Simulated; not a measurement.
A periodic model of molten Si30N40Ti: The frame is taken from the liquid, at a set temperature of 3300 K (mean kinetic temperature of the stretch 3231 K), run with the CHGNet potential and a short-range wall. N atoms were pushed apart under 1.9 Å during the dynamics, to hinder bonds among them. The volume is set by the preparation, not predicted. It is a model cell: composition and starting density were chosen by hand, and all elements were melted together. Formal charges leave 4 electrons over. The stretch lasted under a few ps.

```
TiN40Si30
1.0
    9.28953     0.00000     0.00000
    0.00000     9.28953     0.00000
    0.00000     0.00000     9.28953
Si N Ti
30 40 1
Cartesian
  6.06131   7.08716   0.13027
  2.62042   3.46437   2.75514
  7.59850   5.94896   5.29713
  1.16782   6.48169   7.79610
  9.08436   6.14531   2.70914
  8.04562   8.77718   2.09855
  3.79100   4.69956   9.16797
  3.85019   0.60017   4.34710
  3.32470   7.85343   7.95471
  8.85149   3.79477   3.42283
  8.31799   0.63812   8.96932
  4.72064   1.17983   8.59241
  3.51589   4.51703   6.62493
  8.32068   2.63287   6.10941
  1.03599   1.46812   2.26852
  5.64460   6.65772   2.90368
  3.15173   7.78339   5.49194
  6.03917   3.98193   1.19267
  4.72986   4.95836   4.25027
  4.85904   8.92909   1.57281
  6.46916   3.12731   7.70953
  7.04856   1.63846   3.38298
  8.05358   5.85717   7.57399
  6.09524   7.84872   6.56985
  1.03986   3.11531   7.90794
  4.41172   2.24040   5.71797
  0.82346   4.88047   0.79469
  9.00304   8.84884   5.06710
  0.94684   4.78451   5.19972
  1.86986   0.65310   8.77919
  7.69514   7.67861   5.58083
  0.43106   6.16766   6.32342
  2.48840   4.49511   1.21056
  0.73372   8.15972   1.14904
  5.08491   3.85398   9.00222
  7.72492   2.84125   4.33241
  0.96844   6.77486   0.26392
  9.18681   4.56058   2.12127
  4.80239   3.89793   5.94337
  0.53850   4.80481   8.39559
  5.81224   5.59927   1.36321
  4.49701   8.49573   6.73012
  1.23385   1.56953   7.65313
  5.25090   1.43765   3.92246
  7.43690   4.39569   6.74768
  3.01382   1.54621   5.53914
  8.75376   0.87673   5.87908
  1.07051   0.02791   3.74768
  8.72214   4.99464   4.57117
  1.77371   3.77490   6.34771
  1.88465   8.09339   6.88840
  4.51641   4.15986   2.58102
  7.62590   6.89122   2.51939
  2.59353   1.53635   2.85674
  8.89422   6.88200   8.70872
  1.17176   1.81753   0.54504
  4.28613   7.80644   0.22456
  8.07228   2.41848   8.09758
  7.98645   0.27776   3.38451
  4.49216   7.74680   2.82227
  3.19219   6.04238   4.80442
  6.14418   6.57344   7.64617
  8.23393   1.52352   1.20690
  1.12977   3.06432   3.67161
  7.01248   2.73657   1.72965
  3.29176   5.91449   7.72920
  5.11024   1.92953   7.21000
  6.45569   8.46872   1.23785
  4.49663   1.09958   0.90689
  6.17920   5.99471   4.40839
  1.15662   1.42260   5.26690
```

These are PBE, scalar-relativistic without spin-orbit coupling (plane waves to 420 eV, PAW) values and carry that method's errors. Sampling: the zone centre alone; Fermi-Dirac width 0.1 eV; no spin polarisation.

Task: What static pressure (without the ions' kinetic part) does the frame have on this sampling and cutoff?

Result: 5.09 GPa

Task: Which atoms bear the largest forces, and how large is the r.m.s. force component?

Result: Si6 (10.35 eV/Å along [-0.09, -0.68, -0.73]), Si13 (8.27 eV/Å along [-0.89, 0.44, 0.15]), N35 (8.08 eV/Å along [0.86, -0.49, -0.16]), N59 (7.64 eV/Å along [-0.18, 0.26, 0.95]), Si7 (7.43 eV/Å along [-0.88, 0.47, 0.09]), Si10 (7.42 eV/Å along [-0.38, -0.79, 0.48]), N43 (6.92 eV/Å along [0.01, -0.31, -0.95]), Si28 (6.61 eV/Å along [-0.45, -0.53, -0.72]). The r.m.s. component is 2.46 eV/Å.
